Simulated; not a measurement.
Functionals compared on the (11-20) surface of Y2C in its 1x1 cell (cut with top plane C + 2 Y, bottom plane C + 2 Y), outermost plane spacing 1.80 Å in the ideal cut, in the program (plane waves, PAW). The structure was relaxed with PBE; the other rows are single points on it, each with its references at the same level. Cutoff 420 eV (500 eV for r2SCAN).

Set-up: 21 atoms, C7Y14, 10.8 Å thick at the start; mesh 7x6x1; 0.1 eV smearing; dipole correction on; all atoms relaxed; held to the start's symmetry, so lower structures may exist; no spin, no spin-orbit, no U. These notes are the PBE run's.

| functional | surface energy (J/m²) | work function of the top face (eV) | rough cost of the single point |
|---|---|---|---|
| PBE | 1.26 | 2.79 | – |
| LDA | ___ | ___ | around 4 core-minutes (rough) |
| PBEsol | 1.37 | 2.83 | roughly 5 core-minutes |
| r2SCAN | 1.40 | 2.81 | roughly 9 core-minutes |

Problem. Complete the blanks.

Solution. 
- LDA, surface energy (J/m²): 1.42
- LDA, work function of the top face (eV): 2.99

The program is a first-principles code.
